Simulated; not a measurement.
**A computed series for Sb2Te3: alloy series**

Start from Sb2Te3 in the Bi2Te3 type structure (space group R-3m, No. 166).

```
CELL_PARAMETERS angstrom
      2.14297     1.23725    10.31013
     -2.14297     1.23725    10.31013
      0.00000    -2.47449    10.31013
ATOMIC_POSITIONS crystal
  Sb 0.39725 0.39725 0.39725
  Sb 0.60275 0.60275 0.60275
  Te 0.00000 0.00000 0.00000
  Te 0.21455 0.21455 0.21455
  Te 0.78545 0.78545 0.78545
```

The other end (x = 1) is Bi₂Te₃ (space group R-3m, No. 166): 35.00 Å³/atom, gap 0.68 eV.

Bi replaces a fraction x of Sb; each row is one arrangement (x, atoms in the cell, starting space group or random), fully relaxed.

Level of theory: r2SCAN+rVV10 (PAW; 500 eV plane waves; no spin-orbit coupling).

| Bi fraction x | band gap (eV) |
|---|---|
| 0 | 0.27 |
| 0.25 (Pm, 10 atoms) | 0.37 |
| 0.5 (P2_1/m, 10 atoms) | 0.47 |
| 0.75 (Cm, 10 atoms) | ? |
| 1 | 0.68 |

### Question
Fit E_g(x) = (1 − x) E_g(0) + x E_g(1) − b x(1 − x) with the ends held to the rows shown and predict the withheld row.

### Answer
Least squares on the printed values gives b = 0.02 eV, against 0.58 eV from the straight line alone (largest residual 0.00 eV); this predicts 0.57 eV, and the run gives 0.56 eV, in agreement.

Each cell is one ordered arrangement of few atoms, which overstates ordering effects compared with a random alloy. Spin-orbit coupling, missing from the scalar runs, can matter with Bi, Sb and Te. Whether these cells are dynamically stable was not tested. The zero or small gap of Sb2Te3 can change with the level of theory.
